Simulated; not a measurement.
Input and output of a self-consistent single point for GeTe (R3m, 2 atoms in the cell) (unnamed code).

Computed with PBE (plane waves, PAW; the unnamed code).

The change in words: lattice scaled by 0.98; kpoints.mp_grid.grid: 7 7 7 → 15 15 15. Reference geometry:
```xyz
2
Lattice="2.1008 1.2129 3.6901 -2.1008 1.2129 3.6901 0.0000 -2.4258 3.6901" Properties=species:S:1:pos:R:3 pbc="T T T"
Ge     0.0000     0.0000    11.0342
Te     0.0000     0.0000     5.8537
```

Reference input (self-consistent single point, DFT, PBE, plane waves, default PAW files): basis.ecutwfc = 30.9 Ry; kpoints.mp_grid.grid = 7 7 7; hamiltonian.xc = pbe; hamiltonian.pseudopotentials = {kind: paw} (the program's default PAW files); scf.occupations.method = fixed. This run's input differs from it in these lines:

Unnamed-code input:
```diff
@@ -3,5 +3,5 @@
   lattice:
-    - [2.100778, 1.212885, 3.690064]
-    - [-2.100778, 1.212885, 3.690064]
-    - [0.000000, -2.425771, 3.690064]
+    - [2.058762, 1.188627, 3.616263]
+    - [-2.058762, 1.188627, 3.616263]
+    - [0.000000, -2.377256, 3.616263]
   atoms:
@@ -13,3 +13,3 @@
   mp_grid:
-    grid: [7, 7, 7]
+    grid: [15, 15, 15]
 hamiltonian:
```

Output, abridged:

```
SCF iter   1: F=—  HF=-11275.091152 eV  |F-HF|=—  |Δ(HF+E_count)|=         —  Δρ=1.86e-3  dr2=2.63e-3  ethr=1.77e-3  ⟨swp⟩=4.8  Hψ=27460  notcnv=0  defer=654
all-band conjugate gradients solve this SCF's bands
preconditioner: auto → none
SCF iter   2: F=—  HF=-11275.089574 eV  |F-HF|=—  |Δ(HF+E_count)|=   1.58e-3  Δρ=5.77e-4  dr2=1.04e-4  ethr=8.77e-6  ⟨swp⟩=2.7  Hψ=13855  notcnv=0  defer=684
SCF iter   3: F=—  HF=-11275.089644 eV  |F-HF|=—  |Δ(HF+E_count)|=   7.03e-5  Δρ=2.83e-4  dr2=1.71e-5  ethr=3.46e-7  ⟨swp⟩=2.7  Hψ=10503  notcnv=0  defer=684
SCF iter   4: F=—  HF=-11275.089678 eV  |F-HF|=—  |Δ(HF+E_count)|=   3.38e-5  Δρ=9.76e-5  dr2=4.22e-6  ethr=5.70e-8  ⟨swp⟩=2.0  Hψ=8256  notcnv=0  defer=412
SCF iter   5: F=—  HF=-11275.089681 eV  |F-HF|=—  |Δ(HF+E_count)|=   3.16e-6  Δρ=2.06e-5  dr2=1.71e-7  ethr=1.41e-8  ⟨swp⟩=2.9  Hψ=11476  notcnv=0  defer=445
SCF iter   6: F=-11275.089681 eV  HF=-11275.089681 eV  |F-HF|=1.34e-8  |Δ(HF+E_count)|=   9.11e-8  Δρ=6.51e-6  dr2=1.07e-8  ethr=3.33e-10  ⟨swp⟩=8.1  Hψ=35498  notcnv=0
SCF 1 converged in 6 iterations: F = -11275.089681 eV  dr2 = 1.07e-8
Free energy (F): -11275.089681 eV
Internal energy: -11275.089681 eV  (E = F + TS)
E sigma→0 (E₀):  -11275.089681 eV
Fermi energy:    9.650012 eV
--- Forces (eV/Å), atoms counted from 1 ---
  atom   1  Ge     0.00000000    -0.00000002     0.20506384
  atom   2  Te     0.00000000     0.00000002    -0.20506210
--- Stress (GPa, compression-positive) ---
        3.665808       0.000000      -0.000000
        0.000000       3.665808       0.000000
       -0.000000       0.000000       2.353547
  P = ⅓ Tr σ = 3.2284 GPa (32.284 kbar)
  The stress holds the Pulay correction. Without it, at fixed plane waves, as pw.x and ABINIT print it: P = 3.2007 GPa
```

The run converged in 6 iterations. Against the reference run the free energy rises by 20.4 meV/atom, the pressure goes from 0.03 to 3.23 GPa, the largest force goes from 0.052 to 0.205 eV/Å and the gap on the mesh goes from 0.721 to 0.449 eV.

The starting cell comes from a database of computed structures (which also holds hypothetical and non-ambient phases and stackings), without a prior relaxation at this level. Its lattice was rescaled by up to half a per cent. One atom was moved a little off its site on purpose. For this run, on top of that: lattice scaled by 0.98. Spin-orbit coupling is off. With a pressure of about 3 GPa the cell is away from its equilibrium volume at this level. The unnamed code's pressure includes its estimate of the finite-basis (Pulay) stress. Another mesh or the band path of this cell gives a smaller gap, so this value is not converged in the mesh. The two runs' gaps come from different meshes, so their difference mixes k-point sampling with compression and doesn't show what compression alone does.
